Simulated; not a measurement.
Start from CaF2 in the fluorite structure (space group Fm-3m, No. 225; a = 5.511 Å). Axes: x, y, z lie along the cube axes.

Method: PBE/PAW, no spin-orbit coupling.

For the base:

```
Quantity              Result
-------------------  -------
Smallest direct gap  7.39 eV
Band gap             7.14 eV
```

It is then changed as follows: a free-standing slab of 4 layers (12 atoms, 3 a layer) is cut normal to [111], with 15 Å of vacuum and the in-plane cell held at bulk.

Question: How does this affect the smallest direct gap?

Answer: The smallest direct gap shrinks by 0.52 eV to 6.87 eV.

Question: Estimate the effect on the gap character.

Answer: The gap character comes out as indirect, M → Γ.

Question: Predict the new band gap.

Answer: The band gap falls by 0.487 eV, from 7.14 eV to 6.66 eV.

Stability against distortions was not tested. Labels are those of the standard path for the cell's own space group.
